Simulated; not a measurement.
**Y interstitial (monoclinic ZrO2 host)**

Level of theory: PBE, PAW (plane waves to 420 eV). The supercell holds 96 host sites (2×2×2 repeats of a cell of 12 atoms), with a 2×2×2 shifted k-point sampling for the final energies. Site at the start: void with 3O nearest, no. 1. Charged cells carry a point-charge image correction with potential alignment at far atoms. Dielectric constants: PBE linear response of the host. These values are not converged in cell size to better than tenths of an eV.  Spin–orbit coupling is left out. Each state is the lowest found from its start.

The name describes the start; the neighbours show where the atoms ended.

Charges with a result: +3, +2, +1, 0. Others weren't obtained, and one of them could lie lower, also by skipping a charge.

```csv
charge,moment (μB),point group,largest move off a lattice site (Å),neighbours of the last Y atom of the defect at the end (Å),image correction with alignment (eV)
+3,not spin-polarised,C1,0.52,"O 2.10, O 2.11, O 2.20, O 2.21, O 2.26, O 2.45",1.56
+2,1.0,C1,0.47,"O 2.14, O 2.15, O 2.22, O 2.24, O 2.27",0.90
+1,not spin-polarised,C1,0.42,"O 2.19, O 2.19, O 2.23, O 2.27, O 2.27",0.39
0†,1.0,–,0.42,"O 2.20, O 2.23, O 2.25, O 2.27, O 2.32",0.00
```

† Not settled in this cell, so no level is given: charge 0: carriers not clearly localised.

Point groups are those of the whole cell at tolerances of 0.03 and 0.1 Å ("near" where only the looser one holds); none is given for unsettled states.

Transition levels above the valence-band maximum: ε(+3/+2) = 2.63 eV; ε(+2/+1) = 2.97 eV. With a charge missing or unsettled, these needn't be thermodynamic levels.

Flagged in the runs: a host whose relaxation on this sampling wasn't shown to rest, a strain field that reaches the edge of the cell.
